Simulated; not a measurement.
Data:

```yaml
crystal:
  lattice:
    - [4.72406, -2.72744, 0.00000]
    - [0.00000, 5.45488, 0.00000]
    - [-1.57469, -2.72744, 12.09029]
  atoms:
    - { symbol: Mo, position: [0.08394, 0.50122, 0.25183] }
    - { symbol: Mo, position: [0.75111, 0.83555, 0.25332] }
    - { symbol: Mo, position: [0.41776, 0.16885, 0.25328] }
    - { symbol: Mo, position: [0.57821, 0.83460, 0.75188] }
    - { symbol: Mo, position: [0.25062, 0.16216, 0.75188] }
    - { symbol: Mo, position: [0.92305, 0.50700, 0.75188] }
    - { symbol: Mo, position: [0.19569, 0.72472, 0.58707] }
    - { symbol: S, position: [0.87341, 0.08015, 0.62022] }
    - { symbol: S, position: [0.54007, 0.41347, 0.62021] }
    - { symbol: S, position: [0.37550, 0.41534, 0.12290] }
    - { symbol: S, position: [0.04089, 0.74972, 0.12290] }
    - { symbol: S, position: [0.70651, 0.08074, 0.12290] }
    - { symbol: S, position: [0.45942, 0.58850, 0.38283] }
    - { symbol: S, position: [0.12766, 0.92042, 0.38283] }
    - { symbol: S, position: [0.79575, 0.25674, 0.38283] }
    - { symbol: S, position: [0.29363, 0.92059, 0.88088] }
    - { symbol: S, position: [0.96007, 0.25348, 0.88022] }
    - { symbol: S, position: [0.62671, 0.58676, 0.88014] }
```

Spin-polarised, with starting moments of sign Mo0 Mo0 Mo0 Mo+ Mo+ Mo+ Mo+ S0 S0 S0 S0 S0 S0 S0 S0 S0 S0 S0.

The values are results of PBE-D3(BJ), PAW, 420 eV (scalar-relativistic without spin-orbit coupling), not measurements. Settings: 5×5×5 k-points, 0.01 eV Fermi–Dirac smearing.

Task: Estimate the pressure.

Result: -0.8 GPa.

Task: What gap of the supercell does the calculation give?

Result: About 0.03 eV, so it is nearly closed.

Other magnetic orders, which the real material may have, were not ruled out. The cell is small, so the values are those of an ordered compound at a high defect concentration; dilute-limit values will differ. The defect started on the symmetric site and kept its symmetry, so it may sit on a saddle. The cell was made from MoS2 in the 2H-MoS2 type structure (space group P6_3/mmc, No. 194; layered, stacked along the Cartesian z axis) by this change: Mo on a S site (antisite). The defect cell is spin-polarised and ends with 2.0 μB. The D3 term's C6 switches between coordination references near this geometry, which can add small steps to energies.
